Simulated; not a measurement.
# What uniaxial stress, 1 GPa compression along x does to hypothetical fluorite HfGe2

The reference is HfGe$_{2}$ in the fluorite structure (space group Fm-3m, No. 225; a = 6.357 Å; a hypothetical phase, not in the database extracts checked; relaxed with 0.1 eV smearing). Axes: x, y, z lie along the cube axes.

One thing is altered: uniaxial stress, 1 GPa compression along x; all other stress components relax to zero.

Method: PBEsol, PAW, 420 eV (no spin-orbit coupling), earlier PAW set. Γ-centred 16×16×16 mesh, Fermi–Dirac width 0.1 eV.

* **Space group**: I4/mmm (No. 139) (base Fm-3m (No. 225))
* **Shortest interatomic distance**: 2.690 Å (base 2.753 Å)
* **Energy relative to the base (free energy F)**: -73 meV/atom
* **Band gap**: zero (base zero)
* **Strain response (xx, yy, zz)**: (−15.37, +7.88, +7.88) %

Final structure:

```
CELL_PARAMETERS angstrom
      0.00000     3.42894     3.42894
      2.69007     0.00000     3.42894
      2.69007     3.42894     0.00000
ATOMIC_POSITIONS crystal
  Hf 0.00000 0.00000 0.00000
  Ge 0.25000 0.25000 0.25000
  Ge 0.75000 0.75000 0.75000
```

Stability under load was not tested beyond the relaxation. The final runs are not spin-polarised. Magnetism was not tested. Under uniaxial stress, 1 GPa compression along x the cell changed shape so far that it is another structure. Its energy fell from the first step of the relaxation: the fluorite cell is held by its symmetry and is unstable to this distortion. The load only sets off the collapse, and the strain is no elastic response to 1 GPa.
